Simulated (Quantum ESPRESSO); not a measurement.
**Input and output of a self-consistent single point for Nb2Sn2O7 (Fd-3m, 22 atoms in the cell) (Quantum ESPRESSO)**

Level of theory: PBEsol, PseudoDojo standard norm-conserving (PBESOL) pseudopotentials (plane waves; Quantum ESPRESSO).

The input file:

```fortran
&control
   calculation = 'scf',
   prefix = 'run',
   outdir = './tmp',
   pseudo_dir = './',
   verbosity = 'high',
   tprnfor = .true.,
   tstress = .true.,
/
&system
   ibrav = 0,
   nat = 22,
   ntyp = 3,
   ecutwfc = 85,
   occupations = 'fixed',
   nbnd = 98,
/
&electrons
   conv_thr = 1.0d-10,
   mixing_beta = 0.5,
/
ATOMIC_SPECIES
Nb    92.9064  Nb.upf
Sn   118.7100  Sn.upf
O     15.9990  O.upf
CELL_PARAMETERS angstrom
   0.000000000     5.390518000     5.390518000
   5.390518000     0.000000000     5.390518000
   5.390518000     5.390518000     0.000000000
ATOMIC_POSITIONS crystal
Nb    0.125000000    0.125000000    0.125000000
Nb    0.625000000    0.125000000    0.125000000
Nb    0.125000000    0.125000000    0.625000000
Nb    0.125000000    0.625000000    0.125000000
Sn    0.625000000    0.625000000    0.125000000
Sn    0.625000000    0.125000000    0.625000000
Sn    0.625000000    0.625000000    0.625000000
Sn    0.125000000    0.625000000    0.625000000
O     0.061000000    0.439000000    0.061000000
O     0.811000000    0.189000000    0.189000000
O     0.439000000    0.061000000    0.439000000
O     0.189000000    0.811000000    0.811000000
O     0.061000000    0.061000000    0.439000000
O     0.189000000    0.811000000    0.189000000
O     0.439000000    0.439000000    0.061000000
O     0.811000000    0.189000000    0.811000000
O     0.439000000    0.061000000    0.061000000
O     0.189000000    0.189000000    0.811000000
O     0.061000000    0.439000000    0.439000000
O     0.811000000    0.811000000    0.189000000
O     0.750000000    0.750000000    0.750000000
O     0.500000000    0.500000000    0.500000000
K_POINTS automatic
3 3 3  0 0 0
```

Output, abridged:

```
     Message from routine setup:
     using ibrav=0 with symmetry is DISCOURAGED, use correct ibrav instead
     G-vector sticks info
     --------------------
     sticks:   dense  smooth     PW     G-vecs:    dense   smooth      PW
     Sum        4879    4879   1285               223923   223923   30731

     bravais-lattice index     =            0
     lattice parameter (alat)  =      14.4060  a.u.
     unit-cell volume          =    2114.0638 (a.u.)^3
     number of atoms/cell      =           22
     number of atomic types    =            3
     number of electrons       =       192.00
     number of Kohn-Sham states=           98
     kinetic-energy cutoff     =      85.0000  Ry
     charge density cutoff     =     340.0000  Ry
     scf convergence threshold =      1.0E-10
     mixing beta               =       0.5000
     number of iterations used =            8  plain     mixing
     Exchange-correlation= PBESOL
                           (   1   4  10   8   0   0   0)

     crystal axes: (cart. coord. in units of alat)
               a(1) = (   0.000000   0.707107   0.707107 )
               a(2) = (   0.707107   0.000000   0.707107 )
               a(3) = (   0.707107   0.707107   0.000000 )

     reciprocal axes: (cart. coord. in units 2 pi/alat)
               b(1) = ( -0.707107  0.707107  0.707107 )
               b(2) = (  0.707107 -0.707107  0.707107 )
               b(3) = (  0.707107  0.707107 -0.707107 )

     ./Nb.upf
     Pseudo is Norm-conserving + core correction, Zval = 13.0
     Using radial grid of 1660 points,  6 beta functions with:

     ./Sn.upf
     Pseudo is Norm-conserving + core correction, Zval = 14.0
     Using radial grid of 1630 points,  8 beta functions with:

     ./O.upf
     Pseudo is Norm-conserving + core correction, Zval =  6.0
     Using radial grid of  936 points,  5 beta functions with:

     atomic species   valence    mass     pseudopotential
   [... lines left out ...]
        14        O      tau(  14) = (  0.1890000  0.8110000  0.1890000  )
        15        O      tau(  15) = (  0.4390000  0.4390000  0.0610000  )
        16        O      tau(  16) = (  0.8110000  0.1890000  0.8110000  )
        17        O      tau(  17) = (  0.4390000  0.0610000  0.0610000  )
        18        O      tau(  18) = (  0.1890000  0.1890000  0.8110000  )
        19        O      tau(  19) = (  0.0610000  0.4390000  0.4390000  )
        20        O      tau(  20) = (  0.8110000  0.8110000  0.1890000  )
        21        O      tau(  21) = (  0.7500000  0.7500000  0.7500000  )
        22        O      tau(  22) = (  0.5000000  0.5000000  0.5000000  )

     number of k points=     4
                       cart. coord. in units 2pi/alat
        k(    1) = (   0.0000000   0.0000000   0.0000000), wk =   0.0740741
        k(    2) = (   0.2357023   0.2357023  -0.2357023), wk =   0.5925926
        k(    3) = (   0.4714045   0.0000000   0.0000000), wk =   0.4444444
        k(    4) = (  -0.0000000  -0.4714045   0.4714045), wk =   0.8888889

     Dense  grid:   223923 G-vectors     FFT dimensions: (  96,  96,  96)

     Initial potential from superposition of free atoms

     starting charge     191.9859, renormalised to     192.0000
     Self-consistent Calculation

     iteration #  1     ecut=    85.00 Ry     beta= 0.50
     Davidson diagonalization with overlap

---- Real-time Memory Report at c_bands before calling an iterative solver
           604 MiB given to the printing process from OS
           527 MiB allocation reported by mallinfo(arena+hblkhd)
------------------
     ethr =  1.00E-02,  avg # of iterations =  2.0

     total energy              =   -1585.67129104 Ry
     estimated scf accuracy    <      10.75916106 Ry

     iteration #  2     ecut=    85.00 Ry     beta= 0.50
     Davidson diagonalization with overlap

---- Real-time Memory Report at c_bands before calling an iterative solver
           704 MiB given to the printing process from OS
           571 MiB allocation reported by mallinfo(arena+hblkhd)
------------------
     ethr =  5.60E-03,  avg # of iterations =  7.2

     total energy              =   -1585.66338564 Ry
     estimated scf accuracy    <      21.57607641 Ry

     iteration #  3     ecut=    85.00 Ry     beta= 0.50
   [... lines left out ...]
------------------
     ethr =  5.60E-03,  avg # of iterations =  6.5

     total energy              =   -1589.85612331 Ry
     estimated scf accuracy    <       2.27784461 Ry

   [... 16 blocks of this kind left out ...]

     iteration # 20     ecut=    85.00 Ry     beta= 0.50
     Davidson diagonalization with overlap

---- Real-time Memory Report at c_bands before calling an iterative solver
           804 MiB given to the printing process from OS
           626 MiB allocation reported by mallinfo(arena+hblkhd)
------------------
     ethr =  1.55E-13,  avg # of iterations =  5.2

     total energy              =   -1590.01085387 Ry
     estimated scf accuracy    <          1.1E-10 Ry

     iteration # 21     ecut=    85.00 Ry     beta= 0.50
     Davidson diagonalization with overlap

---- Real-time Memory Report at c_bands before calling an iterative solver
           804 MiB given to the printing process from OS
           626 MiB allocation reported by mallinfo(arena+hblkhd)
------------------
     ethr =  1.00E-13,  avg # of iterations =  1.8
     End of self-consistent calculation

          k = 0.0000 0.0000 0.0000 ( 27941 PWs)   bands (ev):

   -46.7711 -46.7627 -46.7627 -46.7627 -23.0273 -22.9887 -22.9887 -22.9887
   -22.9751 -22.9751 -22.8463 -22.8463 -22.8463 -22.8173 -22.8173 -22.8173
   -11.3211 -11.2434 -11.2434 -11.2407 -11.2407 -11.2407 -11.2117 -11.2117
   -11.2117 -11.1059 -11.1059 -11.1059 -11.0978 -11.0978 -11.0550 -11.0550
   -11.0550 -11.0350 -11.0350 -11.0350  -9.1891  -8.7448  -8.7448  -8.7448
    -8.5636  -8.5636  -7.7922  -7.7922  -7.7745  -7.7745  -7.7745  -7.7388
    -7.3190  -6.9801   2.2152   2.2152   2.2152   2.5915   3.0652   3.0652
     3.0652   3.2317   3.2317   3.2317   4.8481   4.8481   4.8481   5.2239
     5.2239   5.2239   5.3610   5.6139   5.6139   5.6139   5.8225   5.8225
     6.0555   6.0979   6.0979   6.2236   6.2236   6.2236   6.3482   6.3482
     6.3482   6.4384   6.4384   6.4384   6.5647   6.5647   6.5647   6.6384
     6.6384   6.6384   7.1734   7.1734   7.1734   9.4732   9.4732   9.4732
    10.5750  10.5751

     occupation numbers
     1.0000   1.0000   1.0000   1.0000   1.0000   1.0000   1.0000   1.0000
     1.0000   1.0000   1.0000   1.0000   1.0000   1.0000   1.0000   1.0000
     1.0000   1.0000   1.0000   1.0000   1.0000   1.0000   1.0000   1.0000
     1.0000   1.0000   1.0000   1.0000   1.0000   1.0000   1.0000   1.0000
     1.0000   1.0000   1.0000   1.0000   1.0000   1.0000   1.0000   1.0000
     1.0000   1.0000   1.0000   1.0000   1.0000   1.0000   1.0000   1.0000
     1.0000   1.0000   1.0000   1.0000   1.0000   1.0000   1.0000   1.0000
     1.0000   1.0000   1.0000   1.0000   1.0000   1.0000   1.0000   1.0000
     1.0000   1.0000   1.0000   1.0000   1.0000   1.0000   1.0000   1.0000
     1.0000   1.0000   1.0000   1.0000   1.0000   1.0000   1.0000   1.0000
     1.0000   1.0000   1.0000   1.0000   1.0000   1.0000   1.0000   1.0000
     1.0000   1.0000   1.0000   1.0000   1.0000   1.0000   1.0000   1.0000
     0.0000   0.0000

          k = 0.2357 0.2357-0.2357 ( 28003 PWs)   bands (ev):

   -46.7697 -46.7642 -46.7627 -46.7627 -23.0111 -22.9824 -22.9824 -22.9585
   [... lines left out ...]
     highest occupied, lowest unoccupied level (ev):     9.6246   10.5750
!    total energy              =   -1590.01085387 Ry
   [... lines left out ...]
     atom   10 type  3   force =    -0.01582594   -0.00000000    0.00000000
     atom   11 type  3   force =    -0.00000000   -0.01582594    0.00000000
     atom   12 type  3   force =     0.01582594    0.00000000    0.00000000
     atom   13 type  3   force =    -0.00000000    0.00000000    0.01582594
     atom   14 type  3   force =     0.00000000   -0.01582594   -0.00000000
     atom   15 type  3   force =     0.00000000    0.00000000   -0.01582594
     atom   16 type  3   force =     0.00000000    0.01582594    0.00000000
     atom   17 type  3   force =     0.01582594   -0.00000000    0.00000000
     atom   18 type  3   force =     0.00000000    0.00000000   -0.01582594
     atom   19 type  3   force =    -0.01582594    0.00000000    0.00000000
     atom   20 type  3   force =     0.00000000   -0.00000000    0.01582594
     atom   21 type  3   force =     0.00000000    0.00000000    0.00000000
     atom   22 type  3   force =    -0.00000000    0.00000000    0.00000000

     Total force =     0.054823     Total SCF correction =     0.000010

          total   stress  (Ry/bohr**3)                   (kbar)     P=      -95.90
  -0.00065194   0.00000000   0.00000000          -95.90        0.00        0.00
   0.00000000  -0.00065194   0.00000000            0.00      -95.90        0.00
   0.00000000   0.00000000  -0.00065194            0.00        0.00      -95.90

   JOB DONE.
```

The run converged in 21 iterations.

The starting cell comes from a database of computed structures (which also holds hypothetical and non-ambient phases and stackings), without a prior relaxation at this level. Its lattice was rescaled by a random factor within 2.5 % of one. With a pressure of about -10 GPa the cell is away from its equilibrium volume at this level.

Cost on one core of a shared machine: roughly 10 min.
